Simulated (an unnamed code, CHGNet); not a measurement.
For MgCl₂ (R-3m, No. 166), the machine-learned potential CHGNet 0.3.0 (trained on PBE and PBE+U data) gives:

| Quantity | Result |
|---|---|
| lattice parameter a | 3.708 Å |
| lattice parameter c | 19.068 Å |

### Question
What does r²SCAN+rVV10 in the unnamed code (PAW) give for the same quantities?

### Answer

- lattice constant a: 3.625 Å (shrinks by 2.2 %)
- lattice parameter c: 17.517 Å (decreases by 8.1 %)

Changes are worked out from the printed values.

Unless a cell is named, each level is at its own relaxed cell (CHGNet 0.3.0 25.23, r²SCAN+rVV10 22.15 Å³/atom).

Caveats: the relaxation could not lower the start's symmetry, so the cell can be a saddle point above a distorted one (CHGNet 0.3.0). The unnamed code's density-functional and Hartree–Fock values are scalar-relativistic unless marked +SOC, with PAW data made under PBE.

The unnamed code is a program for electronic structure.
